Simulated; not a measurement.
Li2O2 (P6₃/mmc, No. 194) was calculated with LDA (plane waves, PAW).

Settings: plane-wave cutoff 520 eV, 12×12×6 k mesh (along the axes of the cell as run), Fermi–Dirac smearing 0.01 eV, scalar-relativistic PAW data made under PBE.

Cell (relaxed at this level):

```cif
data_Li4O4
_chemical_formula_sum 'Li4 O4'
_space_group_name_H-M_alt 'P63/mmc'
_space_group_IT_number 194
_space_group_name_Hall '-P 6c 2c'
_cell_length_a 3.05986
_cell_length_b 3.05986
_cell_length_c 7.41061
_cell_angle_alpha 90.000
_cell_angle_beta 90.000
_cell_angle_gamma 120.000
loop_
_atom_site_label
_atom_site_type_symbol
_atom_site_symmetry_multiplicity
_atom_site_Wyckoff_symbol
_atom_site_fract_x
_atom_site_fract_y
_atom_site_fract_z
_atom_site_occupancy
Li1 Li 2 c 0.33333 0.66667 0.25000 1
Li2 Li 2 a 0.00000 0.00000 0.00000 1
O1 O 4 f 0.66667 0.33333 0.14841 1
```

Q: Estimate the band gap and smallest direct gap on the k points sampled that the calculation returns.

A: 
- band gap: 2.32 eV
- smallest direct gap on the k points sampled: 2.34 eV

Note: the volume lies 8 % below that of the published cell.

Computed values are for the static lattice.
